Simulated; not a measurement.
**A computed series for Rb2InAgCl6: response to strain**

Start from Rb2InAgCl6 (space group Fm-3m, No. 225; a = 10.5571 Å; a cell from a computed database, its experimental status unchecked). Axes: x, y, z lie along the cube axes.

Strains are applied to the cell and any free atomic positions relax; under biaxial strain the out-of-plane vector relaxes too; under stress the whole cell relaxes.

The values are results of Kohn–Sham DFT with the PBE functional, run with PAW and 420 eV plane waves, no spin-orbit coupling, not measurements.

```tsv
variant	volume per atom	band gap	electron mass
base	29.42 Å³	0.98 eV	0.27 mₑ (at Γ)
biaxial strain +4.44 %, plane normal [001], relaxed out of plane	31.02 Å³	1.15 eV	0.29 mₑ out of plane, 0.41 mₑ in plane (at Γ)
isotropic strain −0.87 %	28.65 Å³	0.94 eV	0.27 mₑ (at Γ)
isotropic strain +0.79 %	30.12 Å³	1.02 eV	0.27 mₑ (at Γ)
uniaxial strain ε_xx = −1.02 %	29.12 Å³	0.92 eV	0.27 mₑ (at Γ)
uniaxial strain ε_xx = +2.18 %	30.06 Å³	0.93 eV	0.29 mₑ along x, 0.27 mₑ across (at Γ)
uniaxial strain ε_zz = −0.42 %	29.29 Å³	0.96 eV	0.27 mₑ (at Γ)
tensor shear ε_xy = −1.43 %	29.41 Å³	0.98 eV	0.27 mₑ (at Γ)
uniaxial stress, 2 GPa tension along z	35.14 Å³	0.85 eV	0.58 mₑ along z, 0.32 mₑ across (at Γ)
```

Effective masses come from finite differences of ±0.01 Å⁻¹. Stability under load was not tested beyond the relaxation. Under uniaxial stress, 2 GPa tension along z atoms moved by over 0.3 Å (layers or molecules slid or turned), so the response is not a plain elastic one. Under uniaxial stress, 2 GPa tension along z the cell changed shape so far that it is another structure.
